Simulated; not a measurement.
Start of a relaxation of MgB2 (0 0 1) on wurtzite AlN (0 0 1) (film strained to the substrate, started from cuts of the bulks and a machine-learned relaxation), prepared with a machine-learned potential:

```yaml
crystal:
  lattice:
    - [3.13025, 0.00000, -0.00175]
    - [1.56513, 2.71088, -0.00245]
    - [-0.01388, -0.01600, 25.08964]
  atoms:
    - { symbol: Al, position: [0.37906, 0.28321, 0.04152] }
    - { symbol: Al, position: [0.67913, 0.64867, 0.14344] }
    - { symbol: N, position: [0.34653, 0.31410, 0.12063] }
    - { symbol: N, position: [0.67277, 0.65826, 0.21886] }
    - { symbol: Al, position: [0.33960, 0.32533, 0.24445] }
    - { symbol: Al, position: [0.67606, 0.65643, 0.34485] }
    - { symbol: N, position: [0.34215, 0.32346, 0.31903] }
    - { symbol: N, position: [0.68356, 0.65010, 0.41904] }
    - { symbol: Al, position: [0.35065, 0.31643, 0.44547] }
    - { symbol: Al, position: [0.68883, 0.64572, 0.54701] }
    - { symbol: N, position: [0.35449, 0.31299, 0.51937] }
    - { symbol: N, position: [0.70195, 0.63409, 0.62102] }
    - { symbol: Mg, position: [0.03541, 0.96722, 0.65386] }
    - { symbol: Mg, position: [0.16423, 0.83830, 0.81121] }
    - { symbol: B, position: [0.49088, 0.17393, 0.74143] }
    - { symbol: B, position: [0.82364, 0.51014, 0.74109] }
    - { symbol: Mg, position: [0.13971, 0.86473, 0.94754] }
    - { symbol: B, position: [0.48202, 0.18816, 0.88060] }
    - { symbol: B, position: [0.81598, 0.52206, 0.88070] }
```

Method: PBE (plane waves to 420 eV, PAW). Spin–orbit coupling is left out; the runs are not spin-polarised. Its k-point mesh 11×11×1, Fermi–Dirac width 0.05 eV.

Held fixed: cell quantities a, b, gamma; free forces relaxed under 0.04 eV/Å.

Problem. What does it relax into, and how much energy is released?

Solution. The energy falls by 0.231 eV, and the atoms settle onto the threefold axes of the hexagonal cell, which gives space group P3m1. Tiny leftover shifts make a strict symmetry search report only Cm.

```yaml
crystal:
  lattice:
    - [3.13025, 0.00000, 0.00002]
    - [1.56513, 2.71088, -0.00008]
    - [0.00015, -0.00226, 24.93678]
  atoms:
    - { symbol: Al, position: [0.39516, 0.27142, 0.03902] }
    - { symbol: Al, position: [0.72843, 0.60475, 0.14070] }
    - { symbol: N, position: [0.39511, 0.27139, 0.11524] }
    - { symbol: N, position: [0.72826, 0.60487, 0.21615] }
    - { symbol: Al, position: [0.39490, 0.27158, 0.24218] }
    - { symbol: Al, position: [0.72794, 0.60521, 0.34361] }
    - { symbol: N, position: [0.39465, 0.27183, 0.31754] }
    - { symbol: N, position: [0.72772, 0.60546, 0.41896] }
    - { symbol: Al, position: [0.39434, 0.27218, 0.44505] }
    - { symbol: Al, position: [0.72751, 0.60578, 0.54669] }
    - { symbol: N, position: [0.39421, 0.27240, 0.52042] }
    - { symbol: N, position: [0.72765, 0.60573, 0.62171] }
    - { symbol: Mg, position: [0.06102, 0.93906, 0.66050] }
    - { symbol: Mg, position: [0.06165, 0.93863, 0.81165] }
    - { symbol: B, position: [0.39501, 0.27200, 0.74398] }
    - { symbol: B, position: [0.72842, 0.60528, 0.74297] }
    - { symbol: Mg, position: [0.06158, 0.93857, 0.94758] }
    - { symbol: B, position: [0.39489, 0.27193, 0.88340] }
    - { symbol: B, position: [0.72823, 0.60526, 0.88376] }
```
